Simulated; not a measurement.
**GaCuSe2, response to strain**

The parent structure is GaCuSe₂ in the chalcopyrite structure (space group I-42d, No. 122).

```
CELL_PARAMETERS angstrom
     -2.78502     2.78502     5.53739
      2.78502    -2.78502     5.53739
      2.78502     2.78502    -5.53739
ATOMIC_POSITIONS crystal
  Ga 0.50000 0.50000 0.00000
  Ga 0.25000 0.75000 0.50000
  Cu 0.00000 0.00000 0.00000
  Cu 0.75000 0.25000 0.50000
  Se 0.87500 0.88320 0.50820
  Se 0.11680 0.62500 0.99180
  Se 0.37500 0.36680 0.49180
  Se 0.63320 0.12500 0.00820
```

Cartesian axes are those of the cell as printed.

Strains are applied to the cell and any free atomic positions relax; under biaxial strain the out-of-plane vector relaxes too.

Calculations: PBEsol/PAW, no spin-orbit coupling.

Notes on the quantities. pressure: mean of the normal stresses, compression positive; energy relative to the base: free energy F.

| change | band gap | pressure | volume per atom | energy relative to the base |
|---|---|---|---|---|
| base | 0.12 eV | 0.00 GPa | 21.47 Å³ | 0 meV/atom |
| biaxial strain +0.75 %, plane normal [001], relaxed out of plane | 0.08 eV | -0.42 GPa | 21.60 Å³ | +0.6 meV/atom |
| biaxial strain +1.50 %, plane normal [001], relaxed out of plane | zero | -0.8 GPa | 21.72 Å³ | +2.5 meV/atom |
| biaxial strain +2.25 %, plane normal [001], relaxed out of plane | zero | -1.2 GPa | 21.84 Å³ | +5.5 meV/atom |
| biaxial strain +3.00 %, plane normal [001], relaxed out of plane | zero | [?] | [?] | [?] |

### Question
What belongs in the blanks?

### Answer

- biaxial strain +3.00 %, plane normal [001], relaxed out of plane, pressure: -1.6 GPa
- biaxial strain +3.00 %, plane normal [001], relaxed out of plane, volume per atom: 21.95 Å³
- biaxial strain +3.00 %, plane normal [001], relaxed out of plane, energy relative to the base: +9.7 meV/atom

Whether these cells are dynamically stable was not tested. The final runs are not spin-polarised. Gaps under 0.05 eV, about the width of the smearing, are given as zero. A zero or small gap of GaCuSe2 can be the functional's error rather than a property of the material.
